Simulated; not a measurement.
Functionals compared on a constructed model of the (100) surface of germanium, top plane replaced by bridging O, 1x1 (bottom of the slab: dihydride, held), in the program (plane waves, PAW). The structure was relaxed with PBE; the other rows are single points on it. Cutoff 420 eV (500 eV for r2SCAN).

Slab: 10 atoms, 10.2 Å thick at the start with caps and adatoms (thin: gaps and levels are the slab's own); k 7x7x1, smearing 0.025 eV, dipole-corrected; 4 atoms held, the rest relaxed; held to the start's symmetry, so lower structures may exist; no spin (in PBE a spin-polarised start ends no clearly lower), no spin-orbit, no U. The slab shows no gap on its mesh. It is one candidate, not shown to be the stable structure of the face. These notes are the PBE run's.

```
functional  work function of the top face (eV)  rough cost of the single point
----------  ----------------------------------  ------------------------------
PBE                                       5.21                               –
r2SCAN                                    5.32  around 60 core-seconds (rough)
```

The program is a first-principles code.
